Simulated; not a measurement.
We look at the surface energy of the Be(0001) slab, the mean of its two faces. Reaction: 16 Be (hcp) → cell A.

Cell A: a slab of Be (hcp, P6₃/mmc) cut along (0001), 16 atoms, hexagonal cell of 2.26 Å (4.4 Å²), symmetry P-3m1, 26.9 Å thick under 16 Å of vacuum, in-plane vectors held at the crystal's; planes from bottom to top: Be × 16; all atoms within 0.5 Å of the crystal's sites, so no reconstruction; spin state with PBE: run without spin, k-point mesh 23×23×1.
```
CELL_PARAMETERS angstrom
      2.26413     0.00000     0.00000
      1.13207     1.96080     0.00000
      0.00000     0.00000    42.53328
ATOMIC_POSITIONS crystal
  Be 0.66667 0.66667 0.18396
  Be 0.00000 0.00000 0.22701
  Be 0.66667 0.66667 0.26932
  Be 0.00000 0.00000 0.31143
  Be 0.66667 0.66667 0.35337
  Be 0.00000 0.00000 0.39528
  Be 0.66667 0.66667 0.43717
  Be 0.00000 0.00000 0.47906
  Be 0.66667 0.66667 0.52094
  Be 0.00000 0.00000 0.56283
  Be 0.66667 0.66667 0.60472
  Be 0.00000 0.00000 0.64663
  Be 0.66667 0.66667 0.68857
  Be 0.00000 0.00000 0.73068
  Be 0.66667 0.66667 0.77299
  Be 0.00000 0.00000 0.81604
```

Reference: Be (hcp, P6₃/mmc), 2 atoms in the cell, a perfect crystal on lattice vectors that match the other cells', k-point mesh 23×23×13 on the run's own vectors.

Computed with an electronic-structure code (plane waves, PAW), the program's default PAW set, cutoff 420 eV. The structures are at rest with PBE, within the held lattices. Neutral cells; Fermi-Dirac smearing of at most 0.10 eV in the solids, energies taken to zero width. A dispersion term (D3(BJ), or D4 for r2SCAN) was computed beside these levels and is taken off wherever the name lacks it. Nuclei at rest; no vibrational terms. No structure search was made; lower ones may exist. Values are for these cell sizes.

Problem. Estimate the value that PBE returns for this input.

Solution. 1.79 J/m², for 16 Be (hcp) → cell A.

The program is a code for electronic structure.
